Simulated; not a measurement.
Checking a run of the unnamed code on the (001) slab of HfMg6Nb (cut from a parent of space group no. 38; 16 atoms in the cell). The aim is a self-consistent single point with DFT, PBE, plane waves, PAW files.

This input was run:

Unnamed-code input:
```yaml
crystal:
  lattice:
    - [5.10328300, 0.00000000, 0.00000000]
    - [0.00000000, 5.95463600, 0.00000000]
    - [0.00000000, 0.00000000, 26.42560000]
  atoms:
    - { symbol: Hf, position: [0.50000000, 0.50000000, 0.30353500] }
    - { symbol: Hf, position: [0.50000000, 0.00000000, 0.51915600] }
    - { symbol: Mg, position: [0.50000000, 0.25026000, 0.41133600] }
    - { symbol: Mg, position: [0.50000000, 0.74974000, 0.41133600] }
    - { symbol: Mg, position: [0.00000000, 0.75520000, 0.69726300] }
    - { symbol: Mg, position: [0.00000000, 0.24480000, 0.69726300] }
    - { symbol: Mg, position: [0.00000000, 0.00000000, 0.36698500] }
    - { symbol: Mg, position: [0.00000000, 0.50000000, 0.37002800] }
    - { symbol: Mg, position: [0.50000000, 0.75026000, 0.62696000] }
    - { symbol: Mg, position: [0.50000000, 0.24974000, 0.62696000] }
    - { symbol: Mg, position: [0.00000000, 0.25520000, 0.48163900] }
    - { symbol: Mg, position: [0.00000000, 0.74480000, 0.48163900] }
    - { symbol: Mg, position: [0.00000000, 0.50000000, 0.58260600] }
    - { symbol: Mg, position: [0.00000000, 0.00000000, 0.58565200] }
    - { symbol: Nb, position: [0.50000000, 0.00000000, 0.30273700] }
    - { symbol: Nb, position: [0.50000000, 0.50000000, 0.51836100] }
basis:
  ecutwfc: 125.0
kpoints:
  mp_grid: { grid: [6, 5, 1] }
hamiltonian:
  xc: pbe
  pseudopotentials: { paw: { folder: ./paw }, kind: paw }
scf:
  occupations: { method: cold, width: 0.2 }
output:
  forces: true
  eigenvalues: true
  stress: true
```

Output (repeated stretches shortened):

```
WARN basis.ecutwfc = 125 eV is below the records' recommended cutoff, and the density's cutoff is lower with it unless basis.ecutrho_ratio is high enough to …
WARN dft: RAYON_NUM_THREADS=1 ignored (pool sized by the plan → 1); use --threads N
Pseudopotentials: kind: paw
Pseudopotential: Hf, paw, valence charge 26
Pseudopotential: Mg, paw, valence charge 10
Pseudopotential: Nb, paw, valence charge 13
Crystal: 16 atoms, lattice volume = 803.026 Å³
Basis set: ecut = 125 eV, 2559 PW (Γ), exchange–correlation on 40×48×200 points (8 copies of the dense FFT grid, shifted against one another)
Bands: 119, of which v1, the nominal top of the filled ones, is band 99 counted from 1 (98 counted from 0)
Symmetry: 4 space group operations
Space group: Pmm2 (ITA 25), of the structure as read, at distance tolerance 9.3e-5 Å
k-points: 12 of 30
Initial density: superposition of atomic densities (neutral atoms: chi_scale 0, normalization atom)
Initial wavefunctions: pseudopotential atomic-orbital guess
Eigensolver: davidson
Functional: x = pbe(κ = 0.804, μ = 0.2195149727645171), c = pbe(β = 0.06672455060314922)
SCF iter   1: F=—  HF=-62995.576075 eV  |F-HF|=—  |Δ(HF+E_count)|=         —  Δρ=1.91e-1  dr2=2.35e2  ethr=3.10e-3  ⟨swp⟩=10.2  Hψ=7029  notcnv=0
all-band conjugate gradients solve this SCF's bands
preconditioner: auto → LDOS
SCF iter   2: F=—  HF=-62872.406660 eV  |F-HF|=—  |Δ(HF+E_count)|=    1.23e2  S|Δr|=    0.00e0  Δρ=7.54e-2  dr2=2.52e2  ethr=3.10e-3  ⟨swp⟩=4.2  Hψ=3898  notcnv=0  defer=103
   [... lines left out ...]
SCF iter  12: F=—  HF=-62855.728761 eV  |F-HF|=—  |Δ(HF+E_count)|=   1.49e-6  S|Δr|=    0.00e0  Δρ=1.37e-5  dr2=1.13e-5  ethr=2.06e-8  ⟨swp⟩=1.2  Hψ=1352  notcnv=0  defer=78
SCF iter  13: F=—  HF=-62855.728761 eV  |F-HF|=—  |Δ(HF+E_count)|=   4.75e-7  S|Δr|=    0.00e0  Δρ=4.31e-6  dr2=7.28e-7  ethr=5.69e-9  ⟨swp⟩=1.9  Hψ=1416  notcnv=0  defer=78
SCF iter  14: F=-62855.728761 eV  HF=-62855.728761 eV  |F-HF|=1.71e-8  |Δ(HF+E_count)|=   1.48e-8  S|Δr|=    0.00e0  Δρ=1.17e-6  dr2=2.79e-8  ethr=5.05e-11  ⟨swp⟩=14.3  Hψ=6516  notcnv=0
SCF 1 converged in 14 iterations: F = -62855.728761 eV  dr2 = 2.79e-8
Stability not checked (fill_not_monotonic)
Free energy (F): -62855.728761 eV
Internal energy: -62855.735796 eV  (E = F + TS)
E sigma→0 (E₀):  -62855.731106 eV
Entropy (-TS):   0.007035 eV (0.440 meV/atom)
Fermi energy:    1.008268 eV
--- Forces (eV/Å), atoms counted from 1 ---
  atom   1  Hf     0.00000000     0.00000000     2.44247470
  atom   2  Hf     0.00000000     0.00000000     0.28367627
  atom   3  Mg     0.00000000     0.24358777    -0.04172735
   [... lines left out ...]
  atom  16  Nb     0.00000000     0.00000000     0.30179225
--- Stress (GPa, compression-positive) ---
      -12.193655      -0.000000       0.000000
       -0.000000     -13.491256      -0.000000
        0.000000      -0.000000      -6.731674
  P = ⅓ Tr σ = -10.8055 GPa (-108.055 kbar)
  The stress holds the Pulay correction. Without it, at fixed plane waves, as pw.x and ABINIT print it: P = -540.3862 GPa
```

**Question.** Is this run sound? If not, what is wrong?

**Answer.** The run is not sound. The fault is a basis or grid far too coarse for these potentials. The error of an incomplete plane-wave basis or grid does not cancel at such settings. To fix it, restore the cutoff that the potentials need and check convergence. The run converged in 14 iterations without an error; against the sound input the free energy rises by 48.1 eV/atom and the largest force goes from 0.754 to 2.939 eV/Å.

The sound input it was made from differs as follows (other fixes are possible):
```diff
-basis:
-  ecutwfc: 125.0
```

With that input, the run converged in 12 iterations: free energy E − TS (on the zero of these files) -63624.8848 eV; Fermi level (on the code's own zero) 1.77 eV; pressure averaged over the cell with its vacuum -1.12 GPa; largest force (vector length) 0.754 eV/Å (DFT, PBE, plane waves, PAW files).

On the sound input: the starting cell comes from a database of computed structures (which also holds hypothetical and non-ambient phases and stackings), without a prior relaxation at this level. The slab is cut from that crystal, and its faces are unrelaxed. Its lattice was rescaled in the plane by a random factor within 2.5 % of one. Spin-orbit coupling is off. Spin polarisation is off. The two faces of this cut differ, and no dipole correction was used.
